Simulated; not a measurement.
Consider Te (space group P3_121, No. 152; made of chains).

```
CELL_PARAMETERS angstrom
      4.31692     0.00000     0.00000
     -2.15846     3.73856     0.00000
      0.00000     0.00000     5.95543
ATOMIC_POSITIONS crystal
  Te 0.28416 0.00000 0.33333
  Te 0.00000 0.28416 0.66667
  Te 0.71584 0.71584 0.00000
```

Method: PBEsol, PAW, cutoff 420 eV, scalar-relativistic without spin-orbit coupling, earlier PAW set.

Base values:

| Quantity | Value |
|---|---|
| Volume per atom | 32.04 Å³ |
| Space group | P3_121 (No. 152) |
| Band gap | 0.008 eV (nearly closed) |

Now apply this change: Sn takes the place of Te on all its sites; the structure is relaxed again.

What happens to the volume per atom?

The volume per atom shrinks by 4.205 Å³ to 27.83 Å³.

Estimate the effect on the space group.

The space group goes from P3_121 (No. 152) to R-3m (No. 166).

Estimate the effect on the band gap.

The small band gap closes: the relaxed Sn is a metal.

With Te present, leaving out spin-orbit coupling can change the band edges. Stability against distortions was not tested. As relaxed here, Sn is a hypothetical phase, not in the database extracts checked. No dispersion term is included in the PBEsol runs. Real Te is a semiconductor; its nearly closed gap here belongs to this level of theory.
